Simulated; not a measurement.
# YN: pressure series

The parent structure is YN in the rock salt structure (space group Fm-3m, No. 225).

Space group Fm-3m (No. 225); a = 4.9058 Å, b = 4.9058 Å, c = 4.9058 Å, α = 90.00°, β = 90.00°, γ = 90.00°

```tsv
atom	site	symmetry	x	y	z
Y	4a	m-3m	0.0000	0.0000	0.0000
N	4b	m-3m	0.5000	0.5000	0.5000
```
(The calculation used a cell of 2 atoms; values per cell refer to that cell.)

Cell and atoms are relaxed at each pressure.

Method: PBE, PAW, 420 eV (spin-orbit coupling left out).

Only one of these has no band gap. Which?
(A) pressure 22.5 GPa
(B) pressure −2 GPa
(C) pressure 4.5 GPa
(D) pressure 0.9 GPa
(E) pressure 2.1 GPa

A, pressure 22.5 GPa. Computed: pressure 22.5 GPa: zero; pressure 4.5 GPa: 0.17 eV; pressure 2.1 GPa: 0.19 eV; pressure −2 GPa: 0.23 eV; pressure 0.9 GPa: 0.20 eV

The mesh was chosen for an insulator and is coarse for the gapless case. Load acts through the strain it causes; cell and atoms are relaxed under it. No phonon test of stability was made. No other phases were tried under pressure. All final runs are without spin polarisation. A zero or small gap of YN can be the functional's error rather than a property of the material.
